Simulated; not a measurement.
Model: C(100) 2x1 dimer surface, 2 rows of 3 dimers, 6 layers, bottom layer H-capped and fixed; cell 10.1 x 7.5 Å; about 4 Å thick over the host's atoms, 24 atoms held. Method: PBE-D3(BJ) (plane waves to 420 eV, PAW). k mesh 1 x 2 x 1. The slab states were run without spin polarisation. Results hold for this slab, coverage and mesh. No zero-point or entropy terms are included. Each state was relaxed from one prepared geometry.

One BH3 a cell is brought to C(100)-2x1. Relaxed result near the molecule:

```
atom   x (Å)  y (Å)  z (Å)
-----  -----  -----  -----
C(42)  6.222  0.635  6.255
C(43)  7.613  0.635  6.267
C(44)  5.741  1.900  5.569
C(45)  8.086  1.900  5.574
C(56)  6.064  3.144  6.425
C(57)  7.742  3.144  6.405
C(58)  5.741  4.388  5.569
C(59)  8.086  4.388  5.574
C(70)  6.222  5.653  6.255
C(71)  7.613  5.653  6.267
B(a0)  5.529  3.144  7.894
H(a1)  8.199  3.144  7.401
H(a2)  5.341  4.185  8.461
H(a3)  5.334  2.103  8.459
```

What is the energy change on arrival against the free BH3 and the slab before, and how much of it is dispersion?

-4.20 eV (negative: bound); the D3 term gives -0.28 eV of it. Bonds to the surface: C(56)-B(a0) 1.56 Å, C(57)-H(a1) 1.10 Å. This is dissociative adsorption: one B-H bond is broken, with BH2 on one carbon of the dimer and H on the other. The energy is that of this end state and says nothing of a barrier on the way.

Here BH3 is the monomer.
